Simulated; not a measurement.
## CsPbBr3: response to strain

The reference is CsPbBr3 in the cubic perovskite structure (space group Pm-3m, No. 221).

```
CELL_PARAMETERS angstrom
      6.00278     0.00000     0.00000
      0.00000     6.00278     0.00000
      0.00000     0.00000     6.00278
ATOMIC_POSITIONS crystal
  Cs 0.00000 0.00000 0.00000
  Pb 0.50000 0.50000 0.50000
  Br 0.50000 0.00000 0.50000
  Br 0.00000 0.50000 0.50000
  Br 0.50000 0.50000 0.00000
```

Cartesian axes are those of the cell as printed.

Strains are applied to the cell and any free atomic positions relax; under biaxial strain the out-of-plane vector relaxes too.

Calculations: PBE, scalar-relativistic without spin-orbit coupling.

Notes on the quantities. in-plane stress: mean in-plane stress (compression positive); energy relative to the base: free energy F.

```json
[
 {"variant": "base", "in-plane stress": "–", "band gap": "1.78 eV", "ratio −ε⊥/ε∥": "–", "energy relative to the base": "0 meV/atom"},
 {"variant": "biaxial strain −3.00 %, plane normal [001], relaxed out of plane", "in-plane stress": "+1.7 GPa", "band gap": "1.40 eV", "ratio −ε⊥/ε∥": "0.33", "energy relative to the base": "+13 meV/atom"},
 {"variant": "biaxial strain −2.40 %, plane normal [001], relaxed out of plane", "in-plane stress": "+1.3 GPa", "band gap": "1.48 eV", "ratio −ε⊥/ε∥": "0.33", "energy relative to the base": "+8.0 meV/atom"},
 {"variant": "biaxial strain −1.80 %, plane normal [001], relaxed out of plane", "in-plane stress": "+1.0 GPa", "band gap": "1.57 eV", "ratio −ε⊥/ε∥": "0.32", "energy relative to the base": "+4.4 meV/atom"},
 {"variant": "biaxial strain −1.20 %, plane normal [001], relaxed out of plane", "in-plane stress": "+0.6 GPa", "band gap": "1.64 eV", "ratio −ε⊥/ε∥": "0.32", "energy relative to the base": "+1.9 meV/atom"},
 {"variant": "biaxial strain −0.60 %, plane normal [001], relaxed out of plane", "in-plane stress": "+0.3 GPa", "band gap": "1.71 eV", "ratio −ε⊥/ε∥": "–", "energy relative to the base": "+0.5 meV/atom"}
]
```

With Pb present, leaving out spin-orbit coupling can change the band edges. Stability against distortions was not tested. Many cubic perovskites are stable only at high temperature; tilts and polar distortions were not tested. This is not the structure that CsPbBr3 has at room temperature and ambient pressure.
